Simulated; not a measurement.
A geometry from early in the relaxation of a constructed model of the (110) surface of bcc Mo, a layer of Ta in place of the second plane (bottom of the slab: a bare face, its two planes held).

```
CELL_PARAMETERS angstrom
      2.73735     0.00000     0.00000
     -0.91245     2.58080     0.00000
      0.00000     0.00000    27.50000
ATOMIC_POSITIONS crystal
  Mo 0.50000 0.50000 0.29332
  Mo 0.00000 0.00000 0.37460
  Mo 0.50000 0.50000 0.45587
  Mo 0.00000 0.00000 0.53715
  Ta 0.50000 0.50000 0.62191
  Mo 0.00000 0.00000 0.70668
```

Set-up: 6 atoms, 11.4 Å thick at the start with caps and adatoms (thin: gaps and levels are the slab's own); mesh 14x14x1; 0.1 eV smearing; dipole correction on; one frame; start symmetry kept, larger cells not searched; no spin, no spin-orbit, no U.

Question: Which of the free atoms feel forces over three tenths of the largest in PBE, and what are they? Held atoms (counted from 1): 1, 2.

Answer: 

| atom | Fx (eV/Å) | Fy | Fz |
|---|---|---|---|
| Mo6 | 0.00 | 0.00 | -0.52 |
| Ta5 | 0.00 | 0.00 | 0.51 |
